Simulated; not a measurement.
We look at the energy of the reaction as written. Reaction: 220 Si (diamond) → cell A. The sign is products less reactants.

Cell A: a cell of 216 sites of Si (diamond, Fd-3m) with composition Si220, with 4 sites empty, 0 held by another element and 8 atoms off the sites; spin state with PBE: run without spin, k-point mesh 1×1×1.
```yaml
crystal:
  lattice:
    - [16.40912, 0.00000, 0.00000]
    - [0.00000, 16.40912, 0.00000]
    - [0.00000, 0.00000, 16.40912]
  atoms:
    - { symbol: Si, position: [0.00038, 0.99952, 0.00080] }
    - { symbol: Si, position: [0.08325, 0.08307, 0.08421] }
    - { symbol: Si, position: [0.00055, 0.16671, 0.16770] }
    - { symbol: Si, position: [0.08428, 0.25070, 0.25045] }
    - { symbol: Si, position: [0.16759, 0.00092, 0.16781] }
    - { symbol: Si, position: [0.25213, 0.08546, 0.24999] }
    - { symbol: Si, position: [0.16359, 0.16555, 0.99754] }
    - { symbol: Si, position: [0.24624, 0.25025, 0.07714] }
    - { symbol: Si, position: [0.00000, 0.00028, 0.33333] }
    - { symbol: Si, position: [0.08401, 0.08378, 0.41612] }
    - { symbol: Si, position: [0.99945, 0.16671, 0.49897] }
    - { symbol: Si, position: [0.08137, 0.24944, 0.58428] }
    - { symbol: Si, position: [0.16576, 0.99910, 0.50034] }
    - { symbol: Si, position: [0.24326, 0.07659, 0.59350] }
    - { symbol: Si, position: [0.16874, 0.16816, 0.33408] }
    - { symbol: Si, position: [0.24636, 0.24285, 0.43069] }
    - { symbol: Si, position: [0.99962, 0.99952, 0.66586] }
    - { symbol: Si, position: [0.08123, 0.08217, 0.75108] }
    - { symbol: Si, position: [0.00000, 0.16582, 0.83333] }
    - { symbol: Si, position: [0.08072, 0.24955, 0.91659] }
    - { symbol: Si, position: [0.16561, 0.99894, 0.83300] }
    - { symbol: Si, position: [0.24844, 0.08177, 0.91657] }
    - { symbol: Si, position: [0.16261, 0.16613, 0.66981] }
    - { symbol: Si, position: [0.24459, 0.24871, 0.75462] }
    - { symbol: Si, position: [0.00000, 0.33333, 0.99985] }
    - { symbol: Si, position: [0.08137, 0.41723, 0.08239] }
    - { symbol: Si, position: [0.99945, 0.49995, 0.16770] }
    - { symbol: Si, position: [0.08401, 0.58288, 0.25054] }
    - { symbol: Si, position: [0.16459, 0.33266, 0.16281] }
    - { symbol: Si, position: [0.24636, 0.42381, 0.23598] }
    - { symbol: Si, position: [0.16261, 0.50054, 0.99686] }
    - { symbol: Si, position: [0.24326, 0.59008, 0.07316] }
    - { symbol: Si, position: [0.00000, 0.33333, 0.33333] }
    - { symbol: Si, position: [0.08428, 0.41596, 0.41622] }
    - { symbol: Si, position: [0.00055, 0.49995, 0.49897] }
    - { symbol: Si, position: [0.08325, 0.58359, 0.58246] }
    - { symbol: Si, position: [0.16459, 0.33400, 0.50385] }
    - { symbol: Si, position: [0.24624, 0.41641, 0.58953] }
    - { symbol: Si, position: [0.16874, 0.49851, 0.33259] }
    - { symbol: Si, position: [0.25213, 0.58121, 0.41668] }
    - { symbol: Si, position: [0.00000, 0.33333, 0.66681] }
    - { symbol: Si, position: [0.08072, 0.41711, 0.75008] }
    - { symbol: Si, position: [0.00000, 0.50085, 0.83333] }
    - { symbol: Si, position: [0.08123, 0.58450, 0.91558] }
    - { symbol: Si, position: [0.16113, 0.33333, 0.83333] }
    - { symbol: Si, position: [0.24459, 0.41796, 0.91205] }
    - { symbol: Si, position: [0.16359, 0.50112, 0.66913] }
    - { symbol: Si, position: [0.24844, 0.58489, 0.75010] }
    - { symbol: Si, position: [0.99962, 0.66715, 0.00080] }
    - { symbol: Si, position: [0.08266, 0.75067, 0.08394] }
    - { symbol: Si, position: [0.00000, 0.83333, 0.16717] }
    - { symbol: Si, position: [0.08357, 0.91691, 0.25018] }
    - { symbol: Si, position: [0.16576, 0.66757, 0.16632] }
    - { symbol: Si, position: [0.25045, 0.74932, 0.25054] }
    - { symbol: Si, position: [0.16618, 0.83371, 0.00080] }
    - { symbol: Si, position: [0.24974, 0.91658, 0.08421] }
    - { symbol: Si, position: [0.00000, 0.66638, 0.33333] }
    - { symbol: Si, position: [0.08357, 0.74976, 0.41649] }
    - { symbol: Si, position: [0.00000, 0.83333, 0.49949] }
    - { symbol: Si, position: [0.08266, 0.91599, 0.58273] }
    - { symbol: Si, position: [0.16759, 0.66575, 0.49885] }
    - { symbol: Si, position: [0.24974, 0.75008, 0.58246] }
    - { symbol: Si, position: [0.16695, 0.83333, 0.33333] }
    - { symbol: Si, position: [0.25045, 0.91734, 0.41612] }
    - { symbol: Si, position: [0.00038, 0.66715, 0.66586] }
    - { symbol: Si, position: [0.08303, 0.75031, 0.74948] }
    - { symbol: Si, position: [0.00000, 0.83333, 0.83333] }
    - { symbol: Si, position: [0.08303, 0.91636, 0.91719] }
    - { symbol: Si, position: [0.16561, 0.66773, 0.83367] }
    - { symbol: Si, position: [0.24883, 0.75210, 0.91558] }
    - { symbol: Si, position: [0.16618, 0.83295, 0.66586] }
    - { symbol: Si, position: [0.24883, 0.91457, 0.75108] }
    - { symbol: Si, position: [0.33222, 0.99692, 0.99754] }
    - { symbol: Si, position: [0.41692, 0.07957, 0.07714] }
    - { symbol: Si, position: [0.32854, 0.16187, 0.15386] }
    - { symbol: Si, position: [0.42207, 0.25541, 0.19904] }
    - { symbol: Si, position: [0.49933, 0.99793, 0.16281] }
    - { symbol: Si, position: [0.59048, 0.07970, 0.23598] }
    - { symbol: Si, position: [0.49998, 0.16055, 0.99094] }
    - { symbol: Si, position: [0.59327, 0.24006, 0.06235] }
    - { symbol: Si, position: [0.33482, 0.00208, 0.33408] }
    - { symbol: Si, position: [0.40952, 0.07970, 0.43069] }
    - { symbol: Si, position: [0.32534, 0.15867, 0.51584] }
    - { symbol: Si, position: [0.40673, 0.24006, 0.60432] }
    - { symbol: Si, position: [0.50067, 0.99793, 0.50385] }
    - { symbol: Si, position: [0.58308, 0.07957, 0.58953] }
    - { symbol: Si, position: [0.57793, 0.25541, 0.46762] }
    - { symbol: Si, position: [0.33279, 0.99595, 0.66981] }
    - { symbol: Si, position: [0.41537, 0.07793, 0.75462] }
    - { symbol: Si, position: [0.33137, 0.16470, 0.83345] }
    - { symbol: Si, position: [0.41556, 0.24889, 0.91402] }
    - { symbol: Si, position: [0.50000, 0.99447, 0.83333] }
    - { symbol: Si, position: [0.58463, 0.07793, 0.91205] }
    - { symbol: Si, position: [0.50002, 0.16055, 0.67572] }
    - { symbol: Si, position: [0.58444, 0.24889, 0.75265] }
    - { symbol: Si, position: [0.32721, 0.33332, 0.99094] }
    - { symbol: Si, position: [0.40673, 0.42660, 0.06235] }
    - { symbol: Si, position: [0.32534, 0.50799, 0.15082] }
    - { symbol: Si, position: [0.40952, 0.58697, 0.23598] }
    - { symbol: Si, position: [0.50000, 0.33333, 0.11314] }
    - { symbol: Si, position: [0.57793, 0.41126, 0.19904] }
    - { symbol: Si, position: [0.50002, 0.50612, 0.99094] }
    - { symbol: Si, position: [0.58308, 0.58710, 0.07714] }
    - { symbol: Si, position: [0.42207, 0.41126, 0.46762] }
    - { symbol: Si, position: [0.32854, 0.50479, 0.51281] }
    - { symbol: Si, position: [0.41692, 0.58710, 0.58953] }
    - { symbol: Si, position: [0.50000, 0.33333, 0.55353] }
    - { symbol: Si, position: [0.59327, 0.42660, 0.60432] }
    - { symbol: Si, position: [0.59048, 0.58697, 0.43069] }
    - { symbol: Si, position: [0.32721, 0.33335, 0.67572] }
    - { symbol: Si, position: [0.41556, 0.41777, 0.75265] }
    - { symbol: Si, position: [0.33137, 0.50196, 0.83322] }
    - { symbol: Si, position: [0.41537, 0.58874, 0.91205] }
    - { symbol: Si, position: [0.50000, 0.33333, 0.83333] }
    - { symbol: Si, position: [0.58444, 0.41777, 0.91402] }
    - { symbol: Si, position: [0.49998, 0.50612, 0.67572] }
    - { symbol: Si, position: [0.58463, 0.58874, 0.75462] }
    - { symbol: Si, position: [0.33279, 0.67072, 0.99686] }
    - { symbol: Si, position: [0.41610, 0.75197, 0.08239] }
    - { symbol: Si, position: [0.33338, 0.83388, 0.16770] }
    - { symbol: Si, position: [0.41737, 0.91762, 0.25045] }
    - { symbol: Si, position: [0.50067, 0.66874, 0.16281] }
    - { symbol: Si, position: [0.58263, 0.74905, 0.25045] }
    - { symbol: Si, position: [0.50000, 0.83333, 0.99985] }
    - { symbol: Si, position: [0.58390, 0.91470, 0.08239] }
    - { symbol: Si, position: [0.33482, 0.66459, 0.33259] }
    - { symbol: Si, position: [0.41737, 0.74905, 0.41622] }
    - { symbol: Si, position: [0.33338, 0.83279, 0.49897] }
    - { symbol: Si, position: [0.41610, 0.91470, 0.58428] }
    - { symbol: Si, position: [0.49933, 0.66874, 0.50385] }
    - { symbol: Si, position: [0.58390, 0.75197, 0.58428] }
    - { symbol: Si, position: [0.50000, 0.83333, 0.33333] }
    - { symbol: Si, position: [0.58263, 0.91762, 0.41622] }
    - { symbol: Si, position: [0.33222, 0.66974, 0.66913] }
    - { symbol: Si, position: [0.41622, 0.75262, 0.75008] }
    - { symbol: Si, position: [0.33248, 0.83333, 0.83333] }
    - { symbol: Si, position: [0.41622, 0.91405, 0.91659] }
    - { symbol: Si, position: [0.50000, 0.67220, 0.83333] }
    - { symbol: Si, position: [0.58378, 0.75262, 0.91659] }
    - { symbol: Si, position: [0.50000, 0.83333, 0.66681] }
    - { symbol: Si, position: [0.58378, 0.91405, 0.75008] }
    - { symbol: Si, position: [0.66721, 0.99595, 0.99686] }
    - { symbol: Si, position: [0.75674, 0.07659, 0.07316] }
    - { symbol: Si, position: [0.67466, 0.15867, 0.15082] }
    - { symbol: Si, position: [0.75364, 0.24285, 0.23598] }
    - { symbol: Si, position: [0.83424, 0.99910, 0.16632] }
    - { symbol: Si, position: [0.91599, 0.08378, 0.25054] }
    - { symbol: Si, position: [0.83739, 0.16613, 0.99686] }
    - { symbol: Si, position: [0.91863, 0.24944, 0.08239] }
    - { symbol: Si, position: [0.66518, 0.00208, 0.33259] }
    - { symbol: Si, position: [0.74787, 0.08546, 0.41668] }
    - { symbol: Si, position: [0.67146, 0.16187, 0.51281] }
    - { symbol: Si, position: [0.75376, 0.25025, 0.58953] }
    - { symbol: Si, position: [0.83241, 0.00092, 0.49885] }
    - { symbol: Si, position: [0.91675, 0.08307, 0.58246] }
    - { symbol: Si, position: [0.83126, 0.16816, 0.33259] }
    - { symbol: Si, position: [0.91572, 0.25070, 0.41622] }
    - { symbol: Si, position: [0.66778, 0.99692, 0.66913] }
    - { symbol: Si, position: [0.75156, 0.08177, 0.75010] }
    - { symbol: Si, position: [0.66863, 0.16470, 0.83322] }
    - { symbol: Si, position: [0.75541, 0.24871, 0.91205] }
    - { symbol: Si, position: [0.83439, 0.99894, 0.83367] }
    - { symbol: Si, position: [0.91877, 0.08217, 0.91558] }
    - { symbol: Si, position: [0.83641, 0.16555, 0.66913] }
    - { symbol: Si, position: [0.91928, 0.24955, 0.75008] }
    - { symbol: Si, position: [0.67279, 0.33335, 0.99094] }
    - { symbol: Si, position: [0.75376, 0.41641, 0.07714] }
    - { symbol: Si, position: [0.67146, 0.50479, 0.15386] }
    - { symbol: Si, position: [0.74787, 0.58121, 0.24999] }
    - { symbol: Si, position: [0.83541, 0.33400, 0.16281] }
    - { symbol: Si, position: [0.91572, 0.41596, 0.25045] }
    - { symbol: Si, position: [0.83641, 0.50112, 0.99754] }
    - { symbol: Si, position: [0.91675, 0.58359, 0.08421] }
    - { symbol: Si, position: [0.75364, 0.42381, 0.43069] }
    - { symbol: Si, position: [0.67466, 0.50799, 0.51584] }
    - { symbol: Si, position: [0.75674, 0.59008, 0.59350] }
    - { symbol: Si, position: [0.83541, 0.33266, 0.50385] }
    - { symbol: Si, position: [0.91863, 0.41723, 0.58428] }
    - { symbol: Si, position: [0.83126, 0.49851, 0.33408] }
    - { symbol: Si, position: [0.91599, 0.58288, 0.41612] }
    - { symbol: Si, position: [0.67279, 0.33332, 0.67572] }
    - { symbol: Si, position: [0.75541, 0.41796, 0.75462] }
    - { symbol: Si, position: [0.66863, 0.50196, 0.83345] }
    - { symbol: Si, position: [0.75156, 0.58489, 0.91657] }
    - { symbol: Si, position: [0.83887, 0.33333, 0.83333] }
    - { symbol: Si, position: [0.91928, 0.41711, 0.91659] }
    - { symbol: Si, position: [0.83739, 0.50054, 0.66981] }
    - { symbol: Si, position: [0.91877, 0.58450, 0.75108] }
    - { symbol: Si, position: [0.66778, 0.66974, 0.99754] }
    - { symbol: Si, position: [0.75026, 0.75008, 0.08421] }
    - { symbol: Si, position: [0.66662, 0.83279, 0.16770] }
    - { symbol: Si, position: [0.74955, 0.91734, 0.25054] }
    - { symbol: Si, position: [0.83241, 0.66575, 0.16781] }
    - { symbol: Si, position: [0.91643, 0.74976, 0.25018] }
    - { symbol: Si, position: [0.83382, 0.83295, 0.00080] }
    - { symbol: Si, position: [0.91734, 0.91599, 0.08394] }
    - { symbol: Si, position: [0.66518, 0.66459, 0.33408] }
    - { symbol: Si, position: [0.74955, 0.74932, 0.41612] }
    - { symbol: Si, position: [0.66662, 0.83388, 0.49897] }
    - { symbol: Si, position: [0.75026, 0.91658, 0.58246] }
    - { symbol: Si, position: [0.83424, 0.66757, 0.50034] }
    - { symbol: Si, position: [0.91734, 0.75067, 0.58273] }
    - { symbol: Si, position: [0.83305, 0.83333, 0.33333] }
    - { symbol: Si, position: [0.91643, 0.91691, 0.41649] }
    - { symbol: Si, position: [0.66721, 0.67072, 0.66981] }
    - { symbol: Si, position: [0.75117, 0.75210, 0.75108] }
    - { symbol: Si, position: [0.66752, 0.83333, 0.83333] }
    - { symbol: Si, position: [0.75117, 0.91457, 0.91558] }
    - { symbol: Si, position: [0.83439, 0.66773, 0.83300] }
    - { symbol: Si, position: [0.91697, 0.75031, 0.91719] }
    - { symbol: Si, position: [0.83382, 0.83371, 0.66586] }
    - { symbol: Si, position: [0.91697, 0.91636, 0.74948] }
    - { symbol: Si, position: [0.36825, 0.30262, 0.39534] }
    - { symbol: Si, position: [0.36825, 0.36405, 0.27133] }
    - { symbol: Si, position: [0.53071, 0.46509, 0.39534] }
    - { symbol: Si, position: [0.46929, 0.46509, 0.27133] }
    - { symbol: Si, position: [0.63175, 0.36405, 0.39534] }
    - { symbol: Si, position: [0.63175, 0.30262, 0.27133] }
    - { symbol: Si, position: [0.46929, 0.20158, 0.39534] }
    - { symbol: Si, position: [0.53071, 0.20158, 0.27133] }
```

Reference: Si (diamond, Fd-3m), 216 atoms in the cell, the relaxed perfect crystal repeated, atoms not moved again, k-point mesh 1×1×1 on the run's own vectors.

Plane-wave PAW calculations with the program, its PAW set soft_1, cutoff 420 eV, 500 eV for r2SCAN. The structures are at rest with PBE, within the held lattices; other levels are single points on them. Neutral cells; Fermi-Dirac smearing of at most 0.05 eV in the solids, energies taken to zero width. The lattices are those relaxed with PBE, so at other levels the solids can be strained, which adds to the spread. Larger cells are relaxed from a start prepared with the learned potential CHGNet till forces fall under 0.03 eV/Å, which some starts already meet. A dispersion term (D3(BJ), or D4 for r2SCAN) was computed beside these levels and is taken off wherever the name lacks it. Space groups of crystals are read within 0.01 Å. No zero-point or thermal terms. No structure search was made; lower ones may exist. Values are for these cell sizes. Cell A has symmetry P-42m within 0.02 Å and got no random move, so less symmetric positions, which may lie lower, weren't tried.

Question: What value does PBE give?

Answer: 6.72 eV, for 220 Si (diamond) → cell A.

Question: How does the value move with the functional?

Answer: 
| Method | value (eV) | less PBE |
|---|---|---|
| r2SCAN | 7.13 | 0.41 |
| HSE06 | 6.88 | 0.16 |

The levels shown span 0.41 eV, from PBE (6.72) to r2SCAN (7.13).
